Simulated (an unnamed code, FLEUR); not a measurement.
A FLEUR input for a self-consistent single point of ScCd3 (P6_3/mmc, 8 atoms in the cell) (DFT, PBEsol, all-electron FLAPW (FLEUR), scalar-relativistic valence):

Input of the input generator:

```
ScCd3 FLAPW
&input film=f /
12.0076414421 -0.0000000912 0.0000000000
-6.0038206421 10.3989225740 0.0000000000
0.0000000000 0.0000000000 9.1604473891
1.0
1.0 1.0 1.0

8
21 0.3333333333 0.6666666667 0.2500000000
21 0.6666666667 0.3333333333 0.7500000000
48 0.8341000000 0.6682000000 0.2500000000
48 0.1659000000 0.3318000000 0.7500000000
48 0.1659000000 0.8341000000 0.7500000000
48 0.8341000000 0.1659000000 0.2500000000
48 0.3318000000 0.1659000000 0.2500000000
48 0.6682000000 0.8341000000 0.7500000000

&comp jspins=1 /
&exco xctyp='PBEs' /
&kpt div1=4 div2=4 div3=5 gamma=t /
&end /
```

```xml
<?xml version="1.0" encoding="UTF-8" standalone="no"?>
<fleurInput fleurInputVersion="0.39">
   <comment>
      ScCd3 FLAPW                                                                                         
   </comment>
   <calculationSetup>
      <cutoffs Kmax="3.8" Gmax="15.2" GmaxXC="15.2" numbands="0"/>
      <scfLoop itmax="80" minDistance="0.00001" maxIterBroyd="25" imix="Anderson" alpha="0.05" precondParam="0.0" spinf="2.0"/>
      <coreElectrons ctail="T" frcor="F" kcrel="0" coretail_lmax="0"/>
      <xcFunctional name="PBEs" relativisticCorrections="F"/>
      <magnetism jspins="1"/>
      <soc l_soc="F" theta="0.0" phi="0.0" spav="F"/>
      <expertModes spex="0" secvar="F"/>
      <geometryOptimization l_f="T" forcealpha="1.0" forcemix="BFGS" epsdisp="0.00001" epsforce="0.00001"/>
      <ldaU l_linMix="F" mixParam="0.05" spinf="1.0"/>
   </calculationSetup>
   <cell>
      <bzIntegration valenceElectrons="130.0" mode="gauss" fermiSmearingEnergy="0.00367493">
         <kPointListSelection listName="default-1"/>
         <!-- k-points included here -->
         <xi:include xmlns:xi="http://www.w3.org/2001/XInclude" href="kpts.xml"> </xi:include>
      </bzIntegration>
      <!-- symmetry operations included here -->
      <xi:include xmlns:xi="http://www.w3.org/2001/XInclude" href="sym.xml"> </xi:include>
      <bulkLattice scale="1.0">
         <bravaisMatrix>
            <row-1>   12.0076414421000006    -0.0000000912000000     0.0000000000000000</row-1>
            <row-2>   -6.0038206421000000    10.3989225740000002     0.0000000000000000</row-2>
            <row-3>    0.0000000000000000     0.0000000000000000     9.1604473890999998</row-3>
         </bravaisMatrix>
      </bulkLattice>
   </cell>
   <atomSpecies>
      <species name="Scandium (Sc)" element="Sc" atomicNumber="21">
         <mtSphere radius="2.68" gridPoints="925" logIncrement="0.013"/>
         <atomicCutoffs lmax="10" lnonsphr="8"/>
         <electronConfig flipSpins="F">
            <coreConfig>(1s1/2) (2s1/2) (2p1/2) (2p3/2)</coreConfig>
            <valenceConfig>(3s1/2) (3p1/2) (3p3/2) (4s1/2) (3d3/2) (3d5/2)</valenceConfig>
            <stateOccupation state="(3d3/2)" spinUp="0.2" spinDown="0.2"/>
            <stateOccupation state="(3d5/2)" spinUp="0.3" spinDown="0.3"/>
         </electronConfig>
         <energyParameters s="4" p="4" d="3" f="4"/>
         <lo type="SCLO" l="0" n="3" eDeriv="0"/>
         <lo type="SCLO" l="1" n="3" eDeriv="0"/>
      </species>
      <species name="Cadmium (Cd)" element="Cd" atomicNumber="48">
         <mtSphere radius="2.68" gridPoints="925" logIncrement="0.014"/>
         <atomicCutoffs lmax="10" lnonsphr="8"/>
         <electronConfig flipSpins="F">
            <coreConfig>(1s1/2) (2s1/2) (2p1/2) (2p3/2) (3s1/2) (3p1/2) (3p3/2) (4s1/2) (3d3/2) (3d5/2)</coreConfig>
            <valenceConfig>(4p1/2) (4p3/2) (5s1/2) (4d3/2) (4d5/2)</valenceConfig>
         </electronConfig>
         <energyParameters s="5" p="5" d="4" f="4"/>
         <lo type="SCLO" l="1" n="4" eDeriv="0"/>
         <lo type="HELO" l="2" n="5" eDeriv="0"/>
      </species>
   </atomSpecies>
   <atomGroups>
      <atomGroup species="Scandium (Sc)">
         <relPos label="                   1">1.000/3.000 -1.000/3.000 1.000/4.000</relPos>
         <relPos label="                   2">-1.000/3.000 1.000/3.000 -1.000/4.000</relPos>
         <force calculate="T" relaxXYZ="TTT"/>
      </atomGroup>
      <atomGroup species="Cadmium (Cd)">
         <relPos label="                   3">-.1659000000 -.3318000000 1.000/4.000</relPos>
         <relPos label="                   4">.1659000000 .3318000000 -1.000/4.000</relPos>
         <relPos label="                   5">.1659000000 -.1659000000 -1.000/4.000</relPos>
         <relPos label="                   6">-.1659000000 .1659000000 1.000/4.000</relPos>
         <relPos label="                   7">.3318000000 .1659000000 1.000/4.000</relPos>
         <relPos label="                   8">-.3318000000 -.1659000000 -1.000/4.000</relPos>
         <force calculate="T" relaxXYZ="TTT"/>
      </atomGroup>
   </atomGroups>
   <output dos="F" band="F" slice="F">
      <checks vchk="F" cdinf="F"/>
      <bandDOS minEnergy="-.5*Htr" maxEnergy="0.5*Htr" sigma="0.015" storeEVData="T"/>
      <vacuumDOS vacdos="F" integ="F" star="F" nstars="0" locx1="0.0" locy1="0.0" locx2="0.0" locy2="0.0" nstm="0" tworkf="0.0"/>
      <unfoldingBand unfoldBand="F" supercellX="1" supercellY="1" supercellZ="1"/>
      <plotting iplot="0" polar="F">
         <plot TwoD="T" vec1="  1.0  0.0  0.0" vec2="  0.0  1.0  0.0" vec3="  0.0  0.0  1.0" zero="  0.0  0.0  0.0" file="plot"/>
      </plotting>
      <chargeDensitySlicing numkpt="0" minEigenval="0.0" maxEigenval="0.0" nnne="0" pallst="F"/>
      <specialOutput eonly="F"/>
      <magneticCircularDichroism mcd="F" energyLo="-10.0" energyUp="0.0"/>
   </output>
  <!-- We include the file relax.xml here to enable relaxations (see documentation) -->
  <xi:include xmlns:xi="http://www.w3.org/2001/XInclude" href="relax.xml"> <xi:fallback/> </xi:include>
</fleurInput>
```

Question: Write the same calculation as an input for the unnamed code.

Answer: This is the input that was run; spellings and numerical settings could be chosen otherwise.

Unnamed-code input:
```yaml
# ScCd3
crystal:
  lattice:
    - [6.354170, 0.000000, 0.000000]
    - [-3.177085, 5.502873, 0.000000]
    - [0.000000, 0.000000, 4.847500]
  atoms:
    - { symbol: Sc, position: [0.333333, 0.666667, 0.250000] }
    - { symbol: Sc, position: [0.666667, 0.333333, 0.750000] }
    - { symbol: Cd, position: [0.834100, 0.668200, 0.250000] }
    - { symbol: Cd, position: [0.165900, 0.331800, 0.750000] }
    - { symbol: Cd, position: [0.165900, 0.834100, 0.750000] }
    - { symbol: Cd, position: [0.834100, 0.165900, 0.250000] }
    - { symbol: Cd, position: [0.331800, 0.165900, 0.250000] }
    - { symbol: Cd, position: [0.668200, 0.834100, 0.750000] }
kpoints:
  mp_grid: { grid: [4, 4, 5] }
hamiltonian:
  xc: pbesol
  pseudopotentials: { paw: { folder: ./paw }, kind: paw }
scf:
  occupations: { method: gaussian, width: 0.0073 Ry }
output:
  forces: true
  eigenvalues: true
  stress: true
```

Basis settings and potentials, where a program has them, do not carry over. This input uses DFT, PBEsol, plane waves, PAW files made with PBE. The width in Ry is rounded to four decimals.

The starting cell comes from a database of computed structures (which also holds hypothetical and non-ambient phases and stackings), without a prior relaxation at this level.
